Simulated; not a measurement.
Worked example: relaxation of the atoms of AlGaN2 (P3m1, 4 atoms in the cell).

Method: LDA (PW92), default PAW files made with PBE (plane waves).

The change in words: one atom moved by 0.15 angstrom; relax: default → atoms; relax.f_tol: default → 0.2 eV/Å. Reference geometry:
```
AlGaN2
1.0
    3.12955     0.00000     0.00000
   -1.56478     2.71027     0.00000
    0.00000     0.00000     5.07141
Al Ga N
1 1 2
Direct
  0.00000   0.00000   0.99926
  0.66667   0.33333   0.49717
  0.66667   0.33333   0.11180
  0.00000   0.00000   0.62816
```

Reference input (self-consistent single point, DFT, LDA (PW92), plane waves, default PAW files made with PBE): basis.ecutwfc = 30.9 Ry; kpoints.mp_grid.grid = 9 9 5; hamiltonian.xc = lda; hamiltonian.pseudopotentials = {kind: paw} (the program's default PAW files); scf.occupations.method = fixed. This run's input differs from it in these lines:

```diff
@@ -7,3 +7,3 @@
   atoms:
-    - { symbol: Al, position: [0.000000, 0.000000, 0.999260] }
+    - { symbol: Al, position: [0.000000, 0.000000, 1.028838] }
     - { symbol: Ga, position: [0.666667, 0.333333, 0.497170] }
@@ -20,2 +20,4 @@
   occupations: { method: fixed }
+relax:
+  f_tol: 0.2
 output:
```

The program printed (abridged):

```
   [... SCF lines of the steps left out ...]
relax step   1: F+E_penalty+E_count = -4971.72057063 eV  Δ(F+E_penalty+E_count) = +0.000e0 eV  max|allowed force component| = 2.409e0 eV/Å  Δτ_max = 0.0000 Å  (6 SCF iters, dr2 threshold 1.00e-4 eV, accepted)
relax step   2: F+E_penalty+E_count = -4971.87312303 eV  Δ(F+E_penalty+E_count) = -1.526e-1 eV  max|allowed force component| = 1.149e0 eV/Å  Δτ_max = 0.0627 Å  (6 SCF iters, dr2 threshold 1.00e-4 eV, accepted)
relax step   3: F+E_penalty+E_count = -4971.91578578 eV  Δ(F+E_penalty+E_count) = -4.266e-2 eV  max|allowed force component| = 2.940e-1 eV/Å  Δτ_max = 0.0407 Å  (6 SCF iters, dr2 threshold 8.25e-5 eV, accepted)
relax step   4: F+E_penalty+E_count = -4971.91902910 eV  Δ(F+E_penalty+E_count) = -3.243e-3 eV  max|allowed force component| = 7.411e-2 eV/Å  Δτ_max = 0.0155 Å  (6 SCF iters, accepted)
the relaxation is at rest under the 6 symmetry operations that the run kept from its start: a minimum is not shown …
Free energy (F): -4971.919029 eV
Internal energy: -4971.919029 eV  (E = F + TS)
E sigma→0 (E₀):  -4971.919029 eV
Fermi energy:    8.410534 eV
--- Forces (eV/Å), atoms counted from 1 ---
  atom   1  Al     0.00000000     0.00000000     0.02803517
  atom   2  Ga    -0.00000000    -0.00000000     0.01547215
  atom   3  N     -0.00000000     0.00000000    -0.07410691
  atom   4  N      0.00000000     0.00000000     0.03059656
--- Stress (GPa, compression-positive) ---
       -2.138045      -0.000000       0.000000
       -0.000000      -2.138045      -0.000000
   [... lines left out ...]
  atoms:
    - { symbol: Al, position: [-3.175895740766282e-17, 1.850372590034581e-17, 1.006585908966911] }
    - { symbol: Ga, position: [0.6666666666666665, 0.33333333333333337, 0.504454599304794] }
    - { symbol: N, position: [0.6666666666666665, 0.33333333333333337, 0.12092313690529045] }
    - { symbol: N, position: [-2.670411561351893e-17, 1.850372590034581e-17, 0.634004354823005] }
```

The run converged. 

Summary of the result:
```
Item                                                     Result
------------------------------------------------  -------------
Free energy E − TS (on the zero of these files)   -4971.9190 eV
Top of the valence band (on the code's own zero)        8.41 eV
Gap on the k-point mesh                                 3.01 eV
Pressure                                              -2.09 GPa
Largest force (vector length)                        0.074 eV/Å
Relaxation steps                                              4
```

The starting cell comes from a database of computed structures (which also holds hypothetical and non-ambient phases and stackings), without a prior relaxation at this level. Its lattice was rescaled by up to half a per cent. For this run, on top of that: one atom moved by 0.15 angstrom. The relaxation keeps the symmetry of its start, so its end need not be a minimum. The program's pressure includes its estimate of the finite-basis (Pulay) stress. Without the estimate this run gives -2.74 GPa.

Keys are those of the program.
